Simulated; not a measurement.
Consider K2S in the anti-fluorite structure (space group Fm-3m, No. 225; a = 7.4620 Å). Axes: x, y, z lie along the cube axes.

Method: PBE (PAW, no SOC).

Before the change:

```
Property               Result
-------------  --------------
Electron mass  0.36 mₑ (at Γ)
Band gap              2.32 eV
```

It is then changed as follows: a pure shear with ε_xy = ε_yx = 0.0143; the atoms relax in the strained cell.

**Question.** Estimate the effect on the electron mass, energy relative to the base, band gap and largest internal atomic displacement.

**Answer.** The electron mass remains 0.36 mₑ (at Γ); the energy rises by 0.7 meV/atom; the band gap decreases by 0.02 eV, from 2.32 eV to 2.30 eV; the largest internal atomic displacement comes out as 0.015 Å.

Effective masses come from finite differences of ±0.01 Å⁻¹. Stability against distortions was not tested.
